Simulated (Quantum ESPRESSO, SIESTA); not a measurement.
A Quantum ESPRESSO input for a self-consistent single point of ZrO2 (P1, 6 atoms in the cell) (DFT, PBEsol, plane waves, GBRV 1.5 ultrasoft (PBESOL) pseudopotentials):

```fortran
&control
  calculation = 'scf'
  prefix = 'scf'
  outdir = './out'
  pseudo_dir = './'
  tprnfor = .true.
  tstress = .true.
/
&system
  ibrav = 0
  nat = 6
  ntyp = 2
  ecutwfc = 40
  ecutrho = 320
  occupations = 'fixed'
  nbnd = 28
/
&electrons
  conv_thr = 1.0d-10
/
ATOMIC_SPECIES
Zr    91.2240  zr_pbesol_v1.uspp.F.UPF
O     15.9990  o_pbesol_v1.2.uspp.F.UPF
ATOMIC_POSITIONS crystal
Zr   -0.0016340000    0.0032960000   -0.0023540000
Zr    0.4969370000    0.4974050000    0.4953200000
O    -0.0060950000    0.5061770000    0.3096250000
O     0.0102490000    0.4972510000    0.8018440000
O     0.4991580000   -0.0035480000    0.1925320000
O     0.5013850000   -0.0005810000    0.7030330000
K_POINTS automatic
6 6 4  0 0 0
CELL_PARAMETERS bohr
   6.8033353021     0.0000000000     0.0000000000
   0.0000000000     6.8033353021     0.0000000000
   0.0000000000     0.0000000000     9.8741213574
```

### Question
Give the SIESTA input for the same structure, mesh, smearing and functional.

### Answer
This is the input that was run; spellings and numerical settings could be chosen otherwise.

```
# files in the folder: Zr.psml O.psml (PseudoDojo PBEsol standard)
SystemName  ZrO2
SystemLabel zro2

NumberOfAtoms                6
NumberOfSpecies              2
%block ChemicalSpeciesLabel
  1 40 Zr
  2 8 O
%endblock ChemicalSpeciesLabel
LatticeConstant              3.600170 Ang
%block LatticeVectors
     1.000000000    0.000000000    0.000000000
     0.000000000    1.000000000    0.000000000
     0.000000000    0.000000000    1.451364797
%endblock LatticeVectors
AtomicCoordinatesFormat      Ang
%block AtomicCoordinatesAndAtomicSpecies
    -0.005882678    0.011866160   -0.012300027  1
     1.789057679    1.790742559    2.588126251  1
    -0.021943036    1.822323250    1.617840165  2
     0.036898142    1.790188133    4.189763195  2
     1.797053657   -0.012773403    1.006010505  2
     1.805071235   -0.002091699    3.673459910  2
%endblock AtomicCoordinatesAndAtomicSpecies

XC.functional                GGA
XC.authors                   PBEsol
PAO.BasisSize                DZP
PAO.EnergyShift              0.01 Ry
MeshCutoff                   300 Ry
%block kgrid.MonkhorstPack
    6   0   0  0.0
    0   6   0  0.0
    0   0   4  0.0
%endblock kgrid.MonkhorstPack
OccupationFunction           FD
ElectronicTemperature        10 K

MaxSCFIterations             150
SCF.Mixer.Method             Broyden
SCF.Mixer.Weight             0.1
SCF.Mixer.History            6
SCF.DM.Tolerance             1.0E-04
Diag.ParallelOverK           true
WriteForces                  true
Charge.Mulliken              end
```

Basis settings and potentials, where a program has them, do not carry over. This input uses DFT, GGA PBEsol, numerical atomic orbitals DZP, PseudoDojo PBEsol standard norm-conserving potentials (rewritten from UPF to PSML).

The starting cell comes from a database of computed structures (which also holds hypothetical and non-ambient phases and stackings), without a prior relaxation at this level. Its atoms were displaced at random from the sites of space group no. 137.
